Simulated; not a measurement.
The parent structure is CsSnI₃ in the cubic perovskite structure (space group Pm-3m, No. 221; a = 6.271 Å).

(Cell as relaxed with PBE.)

Levels (PAW): PBE (420 eV, without spin-orbit coupling); r2SCAN (500 eV, no spin-orbit coupling).

Each level relaxes its own structure.

```json
[
 {"base": "volume per atom", "PBE": "49.33 Å³", "r2SCAN": "48.23 Å³"},
 {"base": "lattice parameter a", "PBE": "6.271 Å", "r2SCAN": "6.224 Å"},
 {"base": "band gap", "PBE": "0.45 eV", "r2SCAN": "0.46 eV"}
]
```

The change: cell and atoms relaxed at a pressure of 15 GPa.

| quantity | PBE | r2SCAN |
|---|---|---|
| volume per atom | 33.50 Å³ | (withheld) |
| band gap | zero | (withheld) |

What does r2SCAN give?


- volume per atom, r2SCAN: 33.42 Å³
- band gap, r2SCAN: zero

PBE's volume per atom lies 0.08 Å³ above r2SCAN's (0.2 %); the two agree on the band gap. Neither level is exact; r2SCAN is the comparison here, not a measurement.

The mesh was chosen for an insulator and is coarse for the gapless case. Spin-orbit coupling, missing from the scalar runs, can matter with I. Load acts through the strain it causes; cell and atoms are relaxed under it. Whether these cells are dynamically stable was not tested. Competing high-pressure phases were not computed. The final runs are not spin-polarised. Many cubic perovskites are stable only at high temperature; tilts and polar distortions were not tested. A zero or small gap of CsSnI3 under pressure 15 GPa can be the functional's error rather than a property of the material.
